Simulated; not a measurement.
Data:

```
CELL_PARAMETERS angstrom
      0.00000     3.09334     3.18429
      3.09334     0.00000     3.18429
      3.09334     3.09334     0.00000
ATOMIC_POSITIONS crystal
  As 0.25000 0.25000 0.25000
  In 0.00000 0.00000 0.00000
```

No spin polarisation.

Method: PBE (plane waves to 420 eV, PAW, scalar-relativistic without spin-orbit coupling). k-mesh 9×9×9 (Γ-centred); smearing 0.05 eV (Fermi–Dirac).

### Question
Predict the band gap, space group and pressure.

### Answer
The band gap comes out as zero and the space group comes out as I-4m2 (No. 119). The pressure (mean of the normal stresses, compression positive) is -1.3 GPa.

The cells carry an imposed strain or load. Stability against distortions was not tested. All final runs are without spin polarisation. The cell was made from InAs in the zinc blende structure (space group F-43m, No. 216) by this change: uniaxial strain ε_zz = +2.94 %. A zero or small gap of InAs can be the functional's error rather than a property of the material.

The program is a code for electronic structure.
